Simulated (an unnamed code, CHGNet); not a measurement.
How the equilibrium volume per atom of ZrGe₂ (Cmcm, No. 63; start mp-2430) moves with the method

No measured value is used here.

Task: Put these levels in order of the equilibrium volume per atom that they give for ZrGe₂ (Cmcm, No. 63; start mp-2430), smallest first: CHGNet 0.3.0 (CHGNet), LDA (unnamed code), PBE (unnamed code), PBE-D3(BJ) (unnamed code), PBE-D4 (unnamed code).

Result: LDA (17.35 Å³/atom), PBE-D3(BJ) (17.80 Å³/atom), PBE-D4 (18.00 Å³/atom), PBE (18.48 Å³/atom), CHGNet 0.3.0 (18.65 Å³/atom)

PBE-D3(BJ), CHGNet 0.3.0, PBE, PBE-D4, LDA: the relaxation could not lower the start's symmetry, so the cell can be a saddle point above a distorted one. The unnamed code's density-functional and Hartree–Fock values are scalar-relativistic unless marked +SOC, with PAW data made under PBE.

Machine-learned potentials (CHGNet 0.3.0) are trained on DFT data, which may include these solids.

A start named mp-… is a Materials Project structure, which can be a computed phase never made.
